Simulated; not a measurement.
Starting geometry of a relaxation of a model of amorphous Si24O18C12N12H6, as a machine-learned potential (CHGNet) left it. It is a model cell: composition and starting density were chosen by hand, and all elements were melted together.

```
C2HN2O3Si4
1.0
    9.81276     0.00000     0.00000
    0.00000     9.81276     0.00000
    0.00000     0.00000     9.81276
Si O C N H
24 18 12 12 6
Direct
  0.71969   0.79783   0.32985
  0.01341   0.36201   0.00974
  0.31932   0.79009   0.61007
  0.23455   0.01722   0.18167
  0.94766   0.01766   0.30327
  0.24092   0.22885   0.25496
  0.04242   0.70207   0.70614
  0.39670   0.79011   0.30187
  0.16903   0.62364   0.40523
  0.88785   0.17376   0.95765
  0.90297   0.27481   0.72104
  0.63402   0.67063   0.12764
  0.31653   0.36597   0.52700
  0.09075   0.20128   0.49629
  0.61339   0.34643   0.21606
  0.25264   0.50783   0.77596
  0.89806   0.32042   0.29029
  0.57875   0.25173   0.59922
  0.68667   0.06541   0.83261
  0.73056   0.45708   0.80371
  0.41361   0.05990   0.43961
  0.62670   0.74136   0.88371
  0.35959   0.49896   0.24971
  0.93426   0.59926   0.17168
  0.55844   0.15184   0.46205
  0.33976   0.35913   0.00628
  0.90897   0.16443   0.23400
  0.58600   0.14904   0.73318
  0.32120   0.98773   0.89017
  0.80680   0.93388   0.28651
  0.10989   0.59468   0.81155
  0.03814   0.63436   0.53030
  0.15826   0.82077   0.67134
  0.99934   0.32794   0.42170
  0.65239   0.90702   0.84868
  0.74116   0.35532   0.33311
  0.34069   0.66009   0.19774
  0.46426   0.70444   0.83797
  0.52369   0.47775   0.28315
  0.08009   0.95264   0.22369
  0.85099   0.11233   0.77207
  0.71818   0.13759   0.98194
  0.27400   0.98121   0.99920
  0.27490   0.19643   0.43884
  0.85596   0.71148   0.71176
  0.45462   0.91632   0.56574
  0.31487   0.35581   0.12911
  0.69382   0.80036   0.51462
  0.76533   0.64148   0.79981
  0.09425   0.26748   0.67590
  0.57823   0.85975   0.55632
  0.92688   0.71886   0.48001
  0.82395   0.75000   0.57254
  0.39159   0.64128   0.72065
  0.29078   0.74388   0.44273
  0.36694   0.96431   0.28917
  0.19269   0.38520   0.65768
  0.87402   0.36672   0.87056
  0.99351   0.05760   0.46950
  0.07708   0.65264   0.25772
  0.75544   0.34336   0.63292
  0.78526   0.66707   0.22343
  0.56458   0.78010   0.25398
  0.26422   0.47805   0.39674
  0.47012   0.38021   0.59904
  0.93826   0.42491   0.15740
  0.46898   0.58410   0.66111
  0.77537   0.40522   0.55024
  0.13779   0.69506   0.18437
  0.95874   0.77600   0.39088
  0.01295   0.97729   0.53276
  0.13912   0.19063   0.74596
```

All values below come from PBE, scalar-relativistic without spin-orbit coupling (plane waves to 420 eV, PAW). Sampling: the zone centre alone; Fermi-Dirac width 0.02 eV; no spin polarisation. The cell may change its shape at fixed volume.

Neighbours within Si-Si 2.60 Å, Si-O 1.98 Å, Si-C 2.19 Å, Si-N 2.28 Å, Si-H 1.70 Å, O-O 1.58 Å, O-C 1.68 Å, O-N 1.64 Å, O-H 1.16 Å, C-C 1.78 Å, C-N 1.76 Å, C-H 1.32 Å, N-N 1.70 Å, N-H 1.28 Å, H-H 0.90 Å count as bonded. Two cations that share two anions don't count as bonded, nor two that share one unless they lie closer than Si-Si 2.38 Å, Si-C 2.00 Å, C-C 1.63 Å.

Task: What does the relaxation do?

Result: The energy falls by 165 meV/atom in 53 steps, and the largest force component goes from 2.46 to 0.028 eV/Å. The calculation finished and met its thresholds. Stress components of up to 3.5 GPa stay. Mean coordination at one set of cut-offs (metal atoms count anions alone where O, N, F or Cl are present): Si 3.67 to 3.75, O 2.00 to 2.00, C 3.08 to 3.17, N 3.08 to 3.00, H 1.00 to 1.00. A later run seeded with moments lost them.

Task: How do the atoms move (Å, apart from the cell's own change and a common shift)?

Result: 
```
atom     dx     dy     dz
----  -----  -----  -----
Si20   0.65  -0.02   1.60
H70   -0.57  -1.26   0.73
C48   -0.34   0.05   1.48
Si6    1.03   0.49  -0.34
C52   -1.13  -0.08   0.06
O39    0.01   0.54  -0.98
H71   -0.75   0.61   0.18
H69   -0.33   0.67   0.56
C47   -0.43   0.74  -0.36
Si7    0.02  -0.80  -0.10
O32    0.33  -0.70   0.18
O31    0.05  -0.76   0.13
O40    0.19   0.72   0.01
Si2    0.72   0.07   0.16
O26   -0.04   0.53  -0.50
Si23  -0.18   0.52  -0.46
N61    0.24  -0.46  -0.49
Si24   0.21   0.47  -0.49
C53   -0.48  -0.24   0.45
C45   -0.05  -0.64   0.20
Si15  -0.12   0.38  -0.52
Si4    0.31   0.55   0.16
C49    0.09  -0.26   0.57
O33   -0.11  -0.61   0.08
O37    0.04   0.58  -0.16
C51   -0.23   0.06   0.54
N65    0.34  -0.09  -0.44
N66   -0.03   0.17  -0.49
Si16   0.21  -0.46   0.08
O34    0.08   0.05  -0.50
O36   -0.21   0.06  -0.45
N58   -0.14  -0.42   0.05
C43    0.08   0.42   0.10
N57    0.35  -0.26   0.00
O35   -0.18   0.01   0.38
Si1    0.33  -0.20  -0.13
O29   -0.21   0.35   0.02
O38   -0.14  -0.35   0.11
Si17  -0.12   0.10  -0.33
N62    0.05   0.14  -0.33
Si3   -0.10  -0.33  -0.01
O30    0.32  -0.10   0.02
H72   -0.17  -0.19  -0.22
N64    0.18   0.09  -0.26
Si13   0.25  -0.03  -0.21
O27   -0.27   0.15  -0.11
H68    0.15  -0.15  -0.24
Si10  -0.04  -0.23   0.22
Si12  -0.13   0.29  -0.01
C46   -0.27  -0.06   0.17
C44    0.13   0.16  -0.24
O42   -0.12  -0.27   0.10
Si18   0.23  -0.08  -0.15
Si14   0.02   0.15  -0.22
Si5    0.03   0.26   0.00
C54    0.06  -0.24   0.05
N56    0.13   0.15   0.09
N63    0.14   0.03   0.16
Si22  -0.12  -0.03  -0.15
C50    0.03  -0.03  -0.18
Si8    0.07   0.15   0.04
O25    0.11  -0.13   0.04
N60   -0.10   0.10   0.10
H67    0.15   0.00   0.06
Si9    0.00  -0.16   0.02
N59    0.05   0.13  -0.04
Si19  -0.07  -0.06   0.11
N55   -0.03  -0.11  -0.04
Si21   0.02   0.03   0.11
Si11  -0.09  -0.04  -0.03
O28   -0.07  -0.05   0.03
O41   -0.02  -0.07   0.03
```
